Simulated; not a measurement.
Consider a (110) superlattice of 1 layers of GaAs and 3 of ZnSe (both in the zinc blende type), in-plane lattice that of GaAs; the cell holds Ga1As1Zn3Se3; the substrate's cell, relaxed on its own mesh, departs from cubic by 0.1 %.

Level of theory: PBE (plane waves to 420 eV, PAW). Spin–orbit coupling is left out; PBE gaps are too small against experiment. Its k-point mesh 8×6×4, Fermi–Dirac width 0.01 eV.

### Question
Predict its period and gap.

### Answer
```
Quantity                                                             Result
------------------------------------------------------------------  -------
period                                                               8.14 Å
in-plane lattice vector                                             4.064 Å
PBE gap of the superlattice over the mesh and listed points off it  0.76 eV
```
